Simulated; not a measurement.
**Response to strain in TiB2**

The parent structure is TiB₂ (space group P6/mmm, No. 191; relaxed with 0.1 eV smearing).

```
CELL_PARAMETERS angstrom
      3.03238     0.00000     0.00000
     -1.51619     2.62612     0.00000
      0.00000     0.00000     3.22383
ATOMIC_POSITIONS crystal
  Ti 0.00000 0.00000 0.00000
  B  0.66667 0.33333 0.50000
  B  0.33333 0.66667 0.50000
```

Cartesian axes are those of the cell as printed.

Strains are applied to the cell and any free atomic positions relax.

The values are results of PBE, scalar-relativistic without spin-orbit coupling, not measurements.

Notes on the quantities. energy relative to the base: free energy F.

```csv
uniaxial strain ε_xx (%),energy relative to the base (meV/atom)
-3,16.6
-2.5,11.4
-2,7.2
-1.5,4.0
-1,?
-0.5,0.4
0,0.0
```

Question: Fit ΔE = Aε² + Bε³ (ε in %) to the rows shown and predict the withheld row.

Answer: Least squares on the printed values gives A = 1.71 and B = -0.045 meV/atom (largest residual 0.0 meV/atom); this predicts 1.8 meV/atom, and the run gives 1.8 meV/atom, in agreement.

Whether these cells are dynamically stable was not tested. All final runs are without spin polarisation.
